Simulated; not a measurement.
The structure below was relaxed with r2SCAN/PAW, no spin-orbit coupling.

```
B2AsP
1.0
    3.29394     0.00000     0.00000
    0.00000     6.59112     0.00000
    0.00000     0.00000     4.65813
As P B
2 2 4
Direct
  0.50000   0.87073   0.24812
  0.00000   0.12927   0.74812
  0.50000   0.37935   0.25227
  0.00000   0.62065   0.75227
  0.00000   0.86579   0.98791
  0.50000   0.13421   0.48791
  0.00000   0.38439   0.01170
  0.50000   0.61561   0.51170
```

**Question.** Find the space group and the Wyckoff positions.

**Answer.** Space group Pmn2₁ (No. 31); a = 3.2939 Å, b = 6.5911 Å, c = 4.6581 Å, α = β = γ = 90.00°

```tsv
atom	site	symmetry	x	y	z
As	2a	m..	0.0000	0.1293	0.7481
P	2a	m..	0.5000	0.3793	0.2523
B	2a	m..	0.5000	0.1342	0.4879
B	2a	m..	0.0000	0.3844	0.0117
```

**Question.** Describe the coordination.

**Answer.** The crystal has 8 atoms in its conventional cell. Conventional cell: a = 3.2939 Å, b = 6.5911 Å, c = 4.6581 Å, α = 90.00°, β = 90.00°, γ = 90.00°. As is surrounded by 4 B at 2.045–2.082 Å (tetrahedral). P is coordinated by 4 B at 1.953–1.992 Å (tetrahedral). B1 has 1 P at 1.953 Å and 3 As at 2.045–2.065 Å (tetrahedral). B2 is coordinated by 3 P at 1.971–1.992 Å and 1 As at 2.082 Å (tetrahedral). (Neighbours: up to the widest gap in distance over summed covalent radii, below 1.35, at either atom.)

Each cell is one ordered arrangement of few atoms, which overstates ordering effects compared with a random alloy. Whether these cells are dynamically stable was not tested. The cell was made from BAs by this change: x(P) = 0.5, 8 atoms, Pmn2_1.
